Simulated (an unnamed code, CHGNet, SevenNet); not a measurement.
## TaSi2 (P6₄22, No. 181): properties by level of theory

```tsv
level (code)	equilibrium lattice constant a (Å)	c axis length (Å)
CHGNet-r²SCAN	4.752	6.580
SevenNet-l3i5	4.810	6.596
LDA (unnamed code)	4.734	6.515
PBE (unnamed code)	4.807	6.597
PBEsol (unnamed code)	4.763	6.554
r²SCAN (unnamed code)	4.781	6.558
```

The unnamed code's density-functional and Hartree–Fock values are scalar-relativistic unless marked +SOC, with PAW data made under PBE.

The unnamed code is an electronic-structure program.
